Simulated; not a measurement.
## Point defect F_Br in orthorhombic CsPbBr3

Level of theory: PBE, PAW (plane waves to 420 eV). A supercell of 80 sites (2×1×2 repeats of a cell of 20 atoms) was used; the energies come from a 1×2×1 shifted sampling of its zone. Site at the start: the Br(2) site. Finite-size correction: monopole term and site-potential alignment. Dielectric constants: PBE linear response of the host. Host gap at this level: 2.13 eV. A cell of this size leaves errors of a few tenths of an eV.  Spin–orbit coupling is left out, which matters for these heavy elements. Each state is the lowest found from its start.

Charges with a result: +1, 0, −1. Others weren't obtained, and one of them could lie lower, also by skipping a charge.

```json
[
 {"charge": "+1*", "moment (μB)": "quenched", "point group": "–", "largest move off a lattice site (Å)": "0.81", "image correction with alignment (eV)": "–"},
 {"charge": "0", "moment (μB)": "not spin-polarised", "point group": "C1", "largest move off a lattice site (Å)": "0.80", "image correction with alignment (eV)": "0.00"},
 {"charge": "−1*", "moment (μB)": "1.0", "point group": "C1", "largest move off a lattice site (Å)": "0.78", "image correction with alignment (eV)": "–"}
]
```

* At this level the carrier isn't localised at the defect: at charge +1 holes occupy the valence band; at charge −1 electrons occupy the conduction band. Such a state is shallow or no state of the defect, and this cell gives it no level.

Point groups are those of the whole cell at tolerances of 0.03 and 0.1 Å ("near" where only the looser one holds); none is given for unsettled states.

Starting moments that weren't kept: charge +1 began with 1 μB and ended with 0.0.

Flagged in the runs: a host whose relaxation on this sampling wasn't shown to rest, a strain field that reaches the edge of the cell.

All states together cost very roughly 2.9 core-hours.
